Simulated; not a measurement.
```xyz
32
Lattice="6.4133 0.0000 0.0000 -3.2067 5.5535 0.0000 0.0000 0.0001 10.4348" Properties=species:S:1:pos:R:3 pbc="T T T"
Ga     0.0087     1.8485    -0.0130
Ga     0.0031     1.8497     5.2274
Ga    -1.6033     4.6351    -0.0110
Al    -1.6033     4.6308     5.2236
Ga     3.1980     1.8485    -0.0130
Ga     3.2035     1.8497     5.2274
Ga     1.6033     4.6252    -0.0011
Ga     1.6033     4.6274     5.2143
Ga     1.6033     0.9224     2.6207
Al     1.6033     0.9189     7.8086
Ga    -0.0048     3.7025     2.6189
Ga    -0.0067     3.7062     7.8129
Ga     4.8100     0.9279     2.6053
Ga     4.8100     0.9270     7.8251
Ga     3.2114     3.7025     2.6189
Ga     3.2133     3.7062     7.8129
N      0.0054     1.8514     1.9627
N      0.0349     1.8311     7.2007
N     -1.6033     4.6303     1.9576
N     -1.6033     4.6699     7.1429
N      3.2012     1.8514     1.9627
N      3.1718     1.8311     7.2007
N      1.6033     4.6241     1.9730
N      1.6033     4.6289     7.1783
N      1.6033     0.8840     4.5931
N      1.6033     0.9223     9.7252
N     -0.0386     3.7211     4.5980
N     -0.0018     3.7036     9.7833
N      4.8100     0.9293     4.5747
N      4.8100     0.9251     9.7937
N      3.2453     3.7211     4.5980
N      3.2084     3.7036     9.7833
```

The mixing enthalpy is taken against the end members in the wurtzite type, relaxed in the same cell and mesh.

Calculation: PBE (plane waves to 420 eV, PAW). Spin–orbit coupling is left out; PBE gaps are too small against experiment. Its k-point mesh 4×4×2, Fermi–Dirac width 0.01 eV.

Give the composition and order of this alloy cell, and its volume, bond lengths, mixing enthalpy and gap.

A 32-atom cell of (Al,Ga)N started in the wurtzite structure, site fractions Al 0.125, Ga 0.875, short-range order -0.05 in the first shell of the mixed sites (0 is random, a negative value favours unlike neighbours), space group Cm at the end.
volume per atom: 11.61 Å³
Ga–N bonds: 1.968 Å on average, from 1.960 to 1.982 (56)
Al–N bonds: 1.916 Å on average, from 1.914 to 1.921 (8)
mixing enthalpy per site of the mixed sublattice: 5 meV
departure of the mean lattice parameter from Vegard's line: under 0.15 %, inside the noise of the relaxations
PBE gap over the mesh and listed points off it: 1.97 eV
